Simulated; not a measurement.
Consider GaAgSe$_{2}$ in the chalcopyrite structure (space group I-42d, No. 122; a = 5.9165 Å, c = 11.1030 Å).

Structures relaxed with PBEsol (plane waves to 420 eV, PAW, no spin-orbit coupling).

Base:

Simulated powder pattern, Co Kα, λ = 1.79026 Å (kinematic, ideal powder, no thermal factors, no anomalous dispersion; the 10 strongest lines at most, above 2 %, up to 2θ = 90°):

```tsv
2θ (°)	I/Imax (%)	hkl
31.08	100	(112)
40.70	3.6	(211)
50.67	25	(220)
52.49	45	(204)
60.65	29	(312)
63.87	13	(116)
74.48	7.6	(400)
80.33	3.4	(008)
82.88	5.8	(332)
85.74	11	(316)
```

Perturbation: a hydrostatic pressure of 75 GPa.

After the change:

Simulated powder pattern, Co Kα, λ = 1.79026 Å (kinematic, ideal powder, no thermal factors, no anomalous dispersion; the 10 strongest lines at most, above 2 %, up to 2θ = 90°):

| 2θ (°) | I/Imax (%) | hkl |
|---|---|---|
| 26.07 | 4.7 | (101) |
| 41.70 | 4.2 | (211) |
| 45.84 | 100 | (220) |
| 48.02 | 88 | (112) |
| 66.84 | 33 | (400) |
| 68.56 | 61 | (312) |
| 86.43 | 17 | (332) |

The indices refer to the base's conventional cell; one index is shown for lines that coincide.

The mesh was chosen for an insulator and is coarse for the gapless case. From pressure 75 GPa on, the axis ratios lie over 15 % from the base's, so the cell there is far from its starting form. Load acts through the strain it causes; cell and atoms are relaxed under it. Whether these cells are dynamically stable was not tested. Competing high-pressure phases were not computed. All final runs are without spin polarisation. Along this pressure series the structure jumps between pressure 15 GPa and pressure 30 GPa; cells beyond that are another form of it.

The program is a code for electronic structure.
